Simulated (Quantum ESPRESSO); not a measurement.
# A self-consistent single point of MnSi (P2_13, 8 atoms in the cell) with Quantum ESPRESSO

Method: PBE, SSSP 1.1.2 efficiency (PBE) pseudopotentials (plane waves; Quantum ESPRESSO).

Input:

```fortran
&CONTROL
 calculation = 'scf'
 prefix = 'scf'
 outdir = './work'
 pseudo_dir = './'
 verbosity = 'high'
 tprnfor = .true.
 tstress = .true.
/
&SYSTEM
 ibrav = 0
 nat = 8
 ntyp = 2
 ecutwfc = 50
 ecutrho = 400
 occupations = 'smearing'
 smearing = 'fermi-dirac'
 degauss = 0.0036749
 nspin = 2
 starting_magnetization(1) = 0.267
/
&ELECTRONS
 conv_thr = 1.0d-9
 mixing_beta = 0.2
/
ATOMIC_SPECIES
Mn    54.9380  mn_pbe_v1.5.uspp.F.UPF
Si    28.0850  Si.pbe-n-rrkjus_psl.1.0.0.UPF
ATOMIC_POSITIONS {crystal}
Mn    0.3635400000    0.1364600000    0.8635400000
Mn    0.1364600000    0.8635400000    0.3635400000
Mn    0.8635400000    0.3635400000    0.1364600000
Mn    0.6364600000    0.6364600000    0.6364600000
Si    0.6542200000    0.8457800000    0.1542200000
Si    0.8457800000    0.1542200000    0.6542200000
Si    0.1542200000    0.6542200000    0.8457800000
Si    0.3457800000    0.3457800000    0.3457800000
K_POINTS {automatic}
5 5 5  0 0 0
CELL_PARAMETERS {angstrom}
   4.4842500000     0.0000000000     0.0000000000
   0.0000000000     4.4842500000     0.0000000000
   0.0000000000     0.0000000000     4.4842500000
```

Output, abridged:

```
     Message from routine setup:
     using ibrav=0 with symmetry is DISCOURAGED, use correct ibrav instead
     G-vector sticks info
     --------------------
     sticks:   dense  smooth     PW     G-vecs:    dense   smooth      PW
     Sum        2285    1137    333                82057    28991    4457

     bravais-lattice index     =            0
     lattice parameter (alat)  =       8.4740  a.u.
     unit-cell volume          =     608.5077 (a.u.)^3
     number of atoms/cell      =            8
     number of atomic types    =            2
     number of electrons       =        76.00
     number of Kohn-Sham states=           46
     kinetic-energy cutoff     =      50.0000  Ry
     charge density cutoff     =     400.0000  Ry
     scf convergence threshold =      1.0E-09
     mixing beta               =       0.2000
     number of iterations used =            8  plain     mixing
     Exchange-correlation= PBE
                           (   1   4   3   4   0   0   0)

     crystal axes: (cart. coord. in units of alat)
               a(1) = (   1.000000   0.000000   0.000000 )
               a(2) = (   0.000000   1.000000   0.000000 )
               a(3) = (   0.000000   0.000000   1.000000 )

     reciprocal axes: (cart. coord. in units 2 pi/alat)
               b(1) = (  1.000000  0.000000  0.000000 )
               b(2) = (  0.000000  1.000000  0.000000 )
               b(3) = (  0.000000  0.000000  1.000000 )

     ./mn_pbe_v1.5.uspp.F.UPF
     Pseudo is Ultrasoft + core correction, Zval = 15.0
     Using radial grid of  859 points,  6 beta functions with:
     Q(r) pseudized with  8 coefficients,  rinner =    0.950   0.950   0.950
                                                       0.950   0.950

     ./Si.pbe-n-rrkjus_psl.1.0.0.UPF
     Pseudo is Ultrasoft + core correction, Zval =  4.0
     Using radial grid of 1141 points,  6 beta functions with:
     Q(r) pseudized with 0 coefficients

   [... lines left out ...]
         1        Mn     tau(   1) = (  0.3635400  0.1364600  0.8635400  )
         2        Mn     tau(   2) = (  0.1364600  0.8635400  0.3635400  )
         3        Mn     tau(   3) = (  0.8635400  0.3635400  0.1364600  )
         4        Mn     tau(   4) = (  0.6364600  0.6364600  0.6364600  )
         5        Si     tau(   5) = (  0.6542200  0.8457800  0.1542200  )
         6        Si     tau(   6) = (  0.8457800  0.1542200  0.6542200  )
         7        Si     tau(   7) = (  0.1542200  0.6542200  0.8457800  )
         8        Si     tau(   8) = (  0.3457800  0.3457800  0.3457800  )

     number of k points=    11  Fermi-Dirac smearing, width (Ry)=  0.0037
                       cart. coord. in units 2pi/alat
        k(    1) = (   0.0000000   0.0000000   0.0000000), wk =   0.0080000
        k(    2) = (   0.0000000   0.0000000   0.2000000), wk =   0.0480000
        k(    3) = (   0.0000000   0.0000000   0.4000000), wk =   0.0480000
   [... 8 lines left out ...]

     Dense  grid:    82057 G-vectors     FFT dimensions: (  54,  54,  54)

     Smooth grid:    28991 G-vectors     FFT dimensions: (  40,  40,  40)

     Initial potential from superposition of free atoms

     starting charge      73.9974, renormalised to      76.0000
     Self-consistent Calculation

     iteration #  1     ecut=    50.00 Ry     beta= 0.20
     Davidson diagonalization with overlap

---- Real-time Memory Report at c_bands before calling an iterative solver
           308 MiB given to the printing process from OS
           122 MiB allocation reported by mallinfo(arena+hblkhd)
------------------
     ethr =  1.00E-02,  avg # of iterations =  3.0

     total energy              =    -889.78245491 Ry
     estimated scf accuracy    <       6.39824340 Ry

     total magnetization       =     6.83 Bohr mag/cell
     absolute magnetization    =     8.56 Bohr mag/cell

     iteration #  2     ecut=    50.00 Ry     beta= 0.20
     Davidson diagonalization with overlap

---- Real-time Memory Report at c_bands before calling an iterative solver
           397 MiB given to the printing process from OS
           159 MiB allocation reported by mallinfo(arena+hblkhd)
------------------
     ethr =  8.42E-03,  avg # of iterations =  2.0

     total energy              =    -890.46102198 Ry
   [... lines left out ...]
     estimated scf accuracy    <          1.2E-09 Ry

     total magnetization       =     3.76 Bohr mag/cell
     absolute magnetization    =     4.34 Bohr mag/cell

     iteration # 39     ecut=    50.00 Ry     beta= 0.20
     Davidson diagonalization with overlap

---- Real-time Memory Report at c_bands before calling an iterative solver
           415 MiB given to the printing process from OS
           173 MiB allocation reported by mallinfo(arena+hblkhd)
------------------
     ethr =  1.64E-12,  avg # of iterations =  2.5

     Magnetic moment per site  (integrated on atomic sphere of radius R)
     atom   1 (R=0.208)  charge= 12.9188  magn=  0.9459
     atom   2 (R=0.208)  charge= 12.9188  magn=  0.9459
     atom   3 (R=0.208)  charge= 12.9188  magn=  0.9459
     atom   4 (R=0.208)  charge= 12.9188  magn=  0.9459
     atom   5 (R=0.208)  charge=  1.6901  magn= -0.0359
     atom   6 (R=0.208)  charge=  1.6901  magn= -0.0359
     atom   7 (R=0.208)  charge=  1.6901  magn= -0.0359
     atom   8 (R=0.208)  charge=  1.6901  magn= -0.0359
     End of self-consistent calculation

 ------ SPIN UP ------------

          k = 0.0000 0.0000 0.0000 (  3695 PWs)   bands (ev):

   -63.1120 -63.0825 -63.0825 -63.0825 -31.9781 -31.9781 -31.9781 -31.8975
   -31.8975 -31.8919 -31.8919 -31.8919 -31.7961 -31.7961 -31.7961 -31.7295
     3.3388   8.4755   8.4755   8.4755  11.4080  11.4080  11.4080  12.7830
    12.7830  12.7830  13.3352  13.6053  13.6053  13.8762  13.8762  13.8762
    14.4351  14.4351  14.4351  16.0711  16.0711  16.0711  16.1439  16.1439
    17.2374  17.2374  17.2374  19.5328  19.5328  19.5328

     occupation numbers
     1.0000   1.0000   1.0000   1.0000   1.0000   1.0000   1.0000   1.0000
     1.0000   1.0000   1.0000   1.0000   1.0000   1.0000   1.0000   1.0000
     1.0000   1.0000   1.0000   1.0000   1.0000   1.0000   1.0000   1.0000
     1.0000   1.0000   1.0000   1.0000   1.0000   1.0000   1.0000   1.0000
     1.0000   1.0000   1.0000   0.9982   0.9982   0.9982   0.9925   0.9925
     0.0000   0.0000   0.0000   0.0000   0.0000   0.0000

          k = 0.0000 0.0000 0.2000 (  3651 PWs)   bands (ev):

   -63.1098 -63.0884 -63.0818 -63.0793 -31.9963 -31.9854 -31.9526 -31.9060
   -31.9043 -31.8917 -31.8900 -31.8766 -31.7990 -31.7975 -31.7883 -31.7355
     3.6328   7.2548   8.6328   9.2998  10.7038  11.5740  11.8903  12.2547
    12.3004  13.1856  13.6408  13.6771  13.8291  13.8507  13.9185  13.9468
    14.3082  14.4092  14.7392  15.7252  15.8466  16.0623  16.1520  16.4064
    16.9008  17.1288  17.8010  18.9164  19.1334  19.3893

     occupation numbers
     1.0000   1.0000   1.0000   1.0000   1.0000   1.0000   1.0000   1.0000
     1.0000   1.0000   1.0000   1.0000   1.0000   1.0000   1.0000   1.0000
     1.0000   1.0000   1.0000   1.0000   1.0000   1.0000   1.0000   1.0000
     1.0000   1.0000   1.0000   1.0000   1.0000   1.0000   1.0000   1.0000
     1.0000   1.0000   1.0000   1.0000   1.0000   0.9985   0.9912   0.4106
     0.0000   0.0000   0.0000   0.0000   0.0000   0.0000

   [... 9 blocks of this kind left out ...]

 ------ SPIN DOWN ----------

          k = 0.0000 0.0000 0.0000 (  3695 PWs)   bands (ev):

   [... lines left out ...]
     the Fermi energy is    16.3883 ev
!    total energy              =    -890.78315622 Ry
   [... lines left out ...]
     hartree contribution      =     267.89383331 Ry
     xc contribution           =    -131.78227914 Ry
     ewald contribution        =    -578.17229630 Ry

     total magnetization       =     3.76 Bohr mag/cell
     absolute magnetization    =     4.34 Bohr mag/cell

     convergence has been achieved in  39 iterations

     Forces acting on atoms (cartesian axes, Ry/au):

     atom    1 type  1   force =    -0.00228673    0.00228673   -0.00228673
     atom    2 type  1   force =     0.00228673   -0.00228673   -0.00228673
     atom    3 type  1   force =    -0.00228673   -0.00228673    0.00228673
     atom    4 type  1   force =     0.00228673    0.00228673    0.00228673
     atom    5 type  2   force =     0.00134473   -0.00134473    0.00134473
     atom    6 type  2   force =    -0.00134473    0.00134473    0.00134473
     atom    7 type  2   force =     0.00134473    0.00134473   -0.00134473
     atom    8 type  2   force =    -0.00134473   -0.00134473   -0.00134473

     Total force =     0.009190     Total SCF correction =     0.000022

          total   stress  (Ry/bohr**3)                   (kbar)     P=       48.69
   0.00033098   0.00000000   0.00000000           48.69        0.00        0.00
   0.00000000   0.00033098   0.00000000            0.00       48.69        0.00
   0.00000000   0.00000000   0.00033098            0.00        0.00       48.69

   JOB DONE.
```

The run converged in 39 iterations.

The starting cell comes from a database of computed structures (which also holds hypothetical and non-ambient phases and stackings), without a prior relaxation at this level. The moments shrank to a small part of their start, a low-spin state that need not be the lowest. With a pressure of about 5 GPa the cell is away from its equilibrium volume at this level.

Cost on one core of a shared machine: roughly 3 min.
